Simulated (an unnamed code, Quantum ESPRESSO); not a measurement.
A Quantum ESPRESSO input for a self-consistent single point of LuAu2 (P1, 3 atoms in the cell) (DFT, PBEsol, plane waves, PSlibrary PAW (PBE) pseudopotentials):

```fortran
&control
   calculation = 'scf',
   outdir = './tmp/',
   pseudo_dir = './',
   tprnfor = .true.,
   tstress = .true.,
/
&system
   ibrav = 0,
   nat = 3,
   ntyp = 2,
   ecutwfc = 50,
   ecutrho = 450,
   occupations = 'smearing',
   smearing = 'gauss',
   degauss = 0.0147,
   input_dft = 'pbesol',
/
&electrons
   conv_thr = 1.0e-11,
   mixing_beta = 0.7,
/
ATOMIC_SPECIES
Lu   174.9668  Lu.pbe-spdn-kjpaw_psl.1.0.0.UPF
Au   196.9666  Au.pbe-n-kjpaw_psl.1.0.0.UPF
ATOMIC_POSITIONS crystal
Lu   -0.0086210000   -0.0070590000   -0.0074740000
Au    0.6879730000    0.6604640000    0.0196270000
Au    0.3206470000    0.3465950000   -0.0121530000
K_POINTS automatic
10 10 10  0 0 0
CELL_PARAMETERS angstrom
  -1.8224700000     1.8224700000     4.4487050000
   1.8224700000    -1.8224700000     4.4487050000
   1.8224700000     1.8224700000    -4.4487050000
```

Q: Write the same calculation as an input for the unnamed code.

A: One input that does it (others would too):

Unnamed-code input:
```yaml
# LuAu2
crystal:
  lattice:
    - [-1.822470, 1.822470, 4.448705]
    - [1.822470, -1.822470, 4.448705]
    - [1.822470, 1.822470, -4.448705]
  atoms:
    - { symbol: Lu, position: [-0.008621, -0.007059, -0.007474] }
    - { symbol: Au, position: [0.687973, 0.660464, 0.019627] }
    - { symbol: Au, position: [0.320647, 0.346595, -0.012153] }
kpoints:
  mp_grid: { grid: [10, 10, 10] }
hamiltonian:
  xc: pbesol
  pseudopotentials: { paw: { folder: ./paw }, kind: paw }
scf:
  occupations: { method: gaussian, width: 0.2 }
output:
  forces: true
  eigenvalues: true
  stress: true
```

Basis, cutoffs, solver keys and any potentials are the target program's own. This input uses DFT, PBEsol, plane waves, PAW files made with PBE.

The starting cell comes from a database of computed structures (which also holds hypothetical and non-ambient phases and stackings), without a prior relaxation at this level. For this run, on top of that: atoms moved at random.
